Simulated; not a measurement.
A periodic model of amorphous Si65 on germanium (001): The first 56 atoms are the crystal; the cell repeats, so the film has two interfaces. The lateral cell is the crystal's; the film's thickness and make-up were set by hand, and it can trade atoms with the crystal's faces.

The film was packed at random, melted and quenched on the CHGNet potential while the crystal's atoms were held, annealed with the faces free, and all was then relaxed with DFT. The hot cell started wider than the set density and was brought back towards it in steps. It is the lowest in DFT energy of 8 quenches. It is a model cell: composition and starting density were chosen by hand. No dispersion term was used.

Method: r2SCAN, scalar-relativistic without spin-orbit coupling (plane waves to 500 eV, PAW). Sampling: the zone centre alone; Fermi-Dirac width 0.01 eV; collinear spin, started from moments on atoms (the moments died out). The geometry is the one relaxed with PBE, not relaxed again with r2SCAN. The crystal spans z = 19.9 to 10.6 Å across the cell's face (c = 20.6 Å).

Cooling (nominally 340 K/ps over its main leg) ran many orders faster than in experiment, which tends to leave more defects and strain. One small periodic cell is one sample of the glass; other quenches scatter about these values.

log10 of the states by slice (weights in the atoms' Voronoi cells, binned by the atoms' height, so slices without atoms are blank; states per eV and 1 Å slice, plus 0.01; Gaussian width 0.15 eV), x = z in Å, y = E - EF in eV:

```
|785886787687878877987|
|785887787687878777988|
|684887787676767767877|
|673776676676776656877|
|563564565676776656776|
|462554465566776655766|
|461554476466766645666|
|340443365344545533544|
|551554465365566754655|
|561665576467667755766|
|672676587577777767877|
|773776687687888867877|
|895998898787889867988|
|895998898787888867988|
|895897798787889878988|
|894887798797989978988|
|894887798797989988988|
|895887788787989878987|
|784887787787889888987|
|784887787787888877887|
|785898898687888877877|
|795998897687888877887|
|895998898787878877887|
|884886687687878877988|
|772664466587888877987|
|661543355576778877877|
|562554355475767766765|
|673675576576767766776|
```
Scale: ten equal steps from -1.351 (start of '0') to 0.8543 (end of '9'), in the order '0123456789'; x runs from 0.490 to 20.1, y from -5.00 (bottom) to 1.75 (top).

Summed from the Fermi level, the states in the middle of each layer pass 0.03 per atom at these energies. Crystal: -0.3 and +0.2 eV; film: -0.3 and +0.3 eV. So the film's onsets lie within about 0.1 eV of the crystal's, too close for sampling at the zone centre alone to settle the size or sense of the offsets. These are onsets in a thin model, which defect states and tails can set, and only a guide to the band offsets. Semilocal gaps of insulators fall short by up to several eV, and these onsets with them.
